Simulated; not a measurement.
## Point defect Be interstitial in zinc-blende GaAs

Calculation: PBE, PAW (plane waves to 420 eV). A supercell of 64 sites (2×2×2 repeats of a cell of 8 atoms) was used; the energies come from a 2×2×2 shifted sampling of its zone. Site at the start: void with 4As nearest. Finite-size correction: monopole term and site-potential alignment. Dielectric constants: PBE linear response of the host. Host gap at this level: 0.16 eV. Finite-size and sampling errors can reach tenths of an eV here. PBE closes or nearly closes this host's gap, so even the neutral cell can hold carriers in host bands. Spin–orbit coupling is left out. Each state is the lowest found from its start.

The name describes the start; the neighbours show where the atoms ended.

Charges with a result: +2, +1, 0. Others weren't obtained, and one of them could lie lower, also by skipping a charge.

```json
[
 {"charge": "+2", "moment (μB)": "not spin-polarised", "largest move off a lattice site (Å)": "0.08", "neighbours of the last Be atom of the defect at the end (Å)": "As 2.44, As 2.44, As 2.44, As 2.44", "image correction with alignment (eV)": "0.47"},
 {"charge": "+1†", "moment (μB)": "fractional", "largest move off a lattice site (Å)": "0.07", "neighbours of the last Be atom of the defect at the end (Å)": "As 2.44, As 2.44, As 2.44, As 2.44", "image correction with alignment (eV)": "0.17"},
 {"charge": "0†", "moment (μB)": "not spin-polarised", "largest move off a lattice site (Å)": "0.07", "neighbours of the last Be atom of the defect at the end (Å)": "As 2.44, As 2.44, As 2.44, As 2.44", "image correction with alignment (eV)": "0.00"}
]
```

† Not settled in this cell, so no level is given: charge +1: fractional moment, carriers not clearly localised, level within 0.1 eV of a band edge or past it; charge 0: carriers not clearly localised, level within 0.1 eV of a band edge or past it.

Each charge was started only from the void with 4As nearest, so another interstitial site could lie lower.
